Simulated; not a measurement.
A structure of Sc-slab on MoSSe (a run towards one local minimum of the spacing) (MoSSe trigonal-prismatic (1H); facing Sc atop Se, held by symmetry; layers strained to one cell) off equilibrium:

```yaml
crystal:
  lattice:
    - [3.21714, 0.00000, 0.00000]
    - [-1.60857, 2.78612, 0.00000]
    - [0.00000, 0.00000, 31.80000]
  atoms:
    - { symbol: S, position: [0.66667, 0.33333, 0.28302] }
    - { symbol: Mo, position: [0.33333, 0.66667, 0.33113] }
    - { symbol: Se, position: [0.66667, 0.33333, 0.38522] }
    - { symbol: Sc, position: [0.66667, 0.33333, 0.47642] }
    - { symbol: Sc, position: [0.00000, 0.00000, 0.55660] }
    - { symbol: Sc, position: [0.66667, 0.33333, 0.63679] }
    - { symbol: Sc, position: [0.00000, 0.00000, 0.71698] }
```

These are PBE+D3(BJ) (plane waves to 420 eV, PAW) values and carry that method's errors. Spin–orbit coupling is left out; the runs are not spin-polarised. Its k-point mesh 15×15×1, Fermi–Dirac width 0.05 eV. A dipole correction is on.

Q: What forces act on the atoms (eV/Å, in the order given)?

A: 
```
atom     Fx     Fy      Fz
----  -----  -----  ------
S1    0.000  0.000  -0.025
Mo2   0.000  0.000  -0.104
Se3   0.000  0.000   0.486
Sc4   0.000  0.000  -0.309
Sc5   0.000  0.000  -0.129
Sc6   0.000  0.000   0.112
Sc7   0.000  0.000  -0.031
```
